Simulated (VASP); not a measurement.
## InP: energy against volume

InP (zinc blende, F-43m, 25.380 Å³/atom and stress up to 0.02 GPa in the relaxed cell, cube axes along x, y and z) under an equal strain ε along all three axes. PBEsol in VASP (plane waves, PAW), 480 eV, 10×10×10 Γ-centred mesh, Gaussian smearing 0.05 eV; ions are relaxed, or left where forces stay under 0.02 eV/Å, within the symmetry of each cell.

Here V stands for volume and E for E less E0.

```
volume (Å³/atom)  E less E0 (meV/atom)  pressure (GPa)
----------------  --------------------  --------------
23.888                           21.12            4.68
24.255                           11.79            3.39
24.627                            5.25            2.18
25.002                            1.37            1.06
25.380                            0.00            0.02
25.763                            1.02           -0.94
26.149                            4.29           -1.84
26.540                            9.69           -2.67
26.934                           17.10           -3.42
27.734                               ?               ?
```

Fit E against V with the third-order Birch-Murnaghan form, a cubic in V^(-2/3), and predict the withheld value at V = 27.734.

With u = V^(-2/3) - 0.1158, the rows have u = 0.0047628, 0.0035436, 0.0023387, 0.0011545, -0.0000097, -0.0011601, -0.0022911, -0.0034087, -0.0045074. Least squares gives E = 0.008 + 151.4·u + 886568·u² + 2586750·u³. Residuals (row less fit): 0.000, -0.002, 0.006, 0.002, -0.007, -0.001, 0.006, -0.001, -0.001; standard error 0.005 (degrees of freedom: 5). Its minimum lies at u = -0.0000854, so V0 = (0.1157146)^(-3/2) = 25.40. There d²E/du² = 1772000 and d³E/du³ = 1.552e7, so B0 = (4/9) × 25.40^(-7/3) × 1772000 × 0.160218 = 66.5 GPa (the last factor turns the table's units into GPa). At the withheld row, u = -0.0066581, so E = 0.008 + 151.4 × (-0.0066581) + 886568 × (-0.0066581)² + 2586750 × (-0.0066581)³ = 37.538 meV/atom. The calculation gives 37.54 meV/atom, which the fit meets to the printed digits. The row lies outside the fitted rows, so this is an extrapolation. The scatter of the fitted rows lies at the last printed digit.

Other structures, which can take over under pressure, weren't tried. The same form fitted to the pressure column gives B0' = 4.7. Rows are the converged runs of the series near zero and its far end; series whose fitted rows scatter by over a few per cent of the range, as at a crossing or softening among them, aren't shown in this form.
